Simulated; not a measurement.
## How the smallest direct gap on the k points sampled of BaF₂ (Pnma, No. 62, 12 atoms in the cell; start mp-555585; a measured phase of this formula has another space group) moves with the method

No measured value is used here.

| level (code) | value (eV) |
|---|---|
| LDA | 6.98 |
| PBEsol | ? |
| r²SCAN | 7.83 |
| dielectric-dependent PBEsol hybrid | 11.36 |
| HSE06+SOC | 9.16 |
| PBE0 | ? |

Question: Fill in the missing entries.

Answer: 
- PBEsol, value (eV): 7.05
- PBE0, value (eV): 9.97

Computed values are for a static lattice. Spin–orbit coupling is included only where a level's name says +SOC; with heavier elements it mostly lowers gaps and can invert bands.  Values are at the PBEsol cell. Cutoffs and k meshes differ between the levels. The program's density-functional and Hartree–Fock values are scalar-relativistic unless marked +SOC, with PAW data made under PBE.

A start named mp-… is a Materials Project structure, which need not be a measured phase.
